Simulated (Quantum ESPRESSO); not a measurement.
Quantum ESPRESSO 7.5, DFT, PBE, plane waves, SSSP 1.1.2 efficiency PBE: Cu(100) slab of 5 layers, 1x1 (Cu5), unrelaxed, 5 atoms. Basis and mesh were picked for this test and aren't claimed converged.

| Property | Result |
|---|---|
| cell | 2.56, 2.56, 19.23 Å; 90, 90, 90° |
| task | scf |
| k mesh | 7×7×1 |
| ecutwfc | 45 Ry |
| ecutrho | 360 Ry |
| occupations | smearing |
| smearing | mv |
| degauss | 0.02 Ry |
| conv_thr | 5e-09 Ry |
| tprnfor | true |
| tstress | false |
| k-point pools (-nk) | 4 |
| diagonalization | david (default) |
| k-points computed | 10 |
| bands | 58 |
| electrons | 95 |
| G-vectors of the density | 97963 |
| FFT grid | 30×30×225 |
| symmetry operations | 16 |

One run each.

All on 8 ranks. Base settings, kept where nothing else is said: mixing_mode = plain (default), mixing_beta = 0.7 (default), mixing_ndim = 8 (default). The settings tried:
- mixing_beta = 0.1
- the base settings
- mixing_beta = 0.2
- mixing_mode = local-TF, mixing_beta = 0.2
- mixing_beta = 1
- mixing_mode = local-TF, mixing_beta = 0.1
- mixing_mode = TF, mixing_beta = 0.1
- mixing_ndim = 2
- mixing_ndim = 4
- mixing_mode = TF, mixing_beta = 1
- mixing_ndim = 16
- mixing_mode = TF
- mixing_mode = local-TF
- mixing_mode = TF, mixing_beta = 0.2
- mixing_mode = local-TF, mixing_beta = 0.4
- mixing_beta = 0.4
- mixing_mode = TF, mixing_beta = 0.4

Question: Name the extremes by SCF iterations: fewest, most, and any that don't converge.

Answer: Fewest SCF iterations, with those close behind: mixing_mode = local-TF, mixing_beta = 0.4 (18); mixing_mode = local-TF (19); mixing_beta = 0.1 (21). Most among those that reach the base run's result: mixing_mode = TF, mixing_beta = 0.1 (57). No convergence: mixing_ndim = 2 (not converged after the 100 iterations allowed).

| setting | SCF iterations | end |
|---|---|---|
| mixing_mode = local-TF, mixing_beta = 0.4 | 18 | converged |
| mixing_mode = local-TF | 19 | converged |
| mixing_beta = 0.1 | 21 | converged |
| mixing_mode = TF, mixing_beta = 1 | 24 | converged |
| mixing_mode = TF | 25 | converged |
| mixing_beta = 0.2 | 26 | converged |
| mixing_beta = 1 | 26 | converged |
| mixing_ndim = 4 | 27 | converged |
| the base settings | 28 | converged |
| mixing_beta = 0.4 | 28 | converged |
| mixing_mode = TF, mixing_beta = 0.4 | 29 | converged |
| mixing_mode = local-TF, mixing_beta = 0.2 | 29 | converged |
| mixing_mode = local-TF, mixing_beta = 0.1 | 30 | converged |
| mixing_mode = TF, mixing_beta = 0.2 | 37 | converged |
| mixing_ndim = 16 | 48 | converged |
| mixing_mode = TF, mixing_beta = 0.1 | 57 | converged |
| mixing_ndim = 2 | 100 | not converged |
